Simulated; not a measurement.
# InAs, response to strain

Take InAs in the zinc blende structure (space group F-43m, No. 216; a = 6.186 Å) as the base. Axes: x, y, z lie along the cube axes.

Strains are applied to the cell and any free atomic positions relax; under biaxial strain the out-of-plane vector relaxes too; under stress the whole cell relaxes.

Levels (PAW): PBE (420 eV, without spin-orbit coupling); r2SCAN (500 eV, no spin-orbit coupling).

The base cell above is that of PBE; each level relaxes its own structures.

Notes on the quantities. energy relative to the base: free energy F.

```json
[
 {"case": "biaxial strain +3.56 %, plane normal [001], relaxed out of plane", "energy relative to the base, PBE": "+15 meV/atom", "energy relative to the base, r2SCAN": "+16 meV/atom"},
 {"case": "isotropic strain −1.49 %", "energy relative to the base, PBE": "+9.6 meV/atom", "energy relative to the base, r2SCAN": "…"},
 {"case": "isotropic strain +1.87 %", "energy relative to the base, PBE": "+13 meV/atom", "energy relative to the base, r2SCAN": "+15 meV/atom"},
 {"case": "uniaxial strain ε_zz = +5.50 %", "energy relative to the base, PBE": "+19 meV/atom", "energy relative to the base, r2SCAN": "…"},
 {"case": "uniaxial stress, 0.5 GPa tension along z", "energy relative to the base, PBE": "+0.5 meV/atom", "energy relative to the base, r2SCAN": "+0.4 meV/atom"}
]
```

**Question.** Some entries are withheld; estimate them.

**Answer.** 
- isotropic strain −1.49 %, energy relative to the base, r2SCAN: +11 meV/atom
- uniaxial strain ε_zz = +5.50 %, energy relative to the base, r2SCAN: +21 meV/atom

The two levels differ by at most about 2.3 meV/atom. They put the cases in the same order.

A case with no gap was solved on a k-mesh chosen for an insulator, which is coarse for it. Beyond what the load breaks, stability against distortions was not tested. The final runs are not spin-polarised.
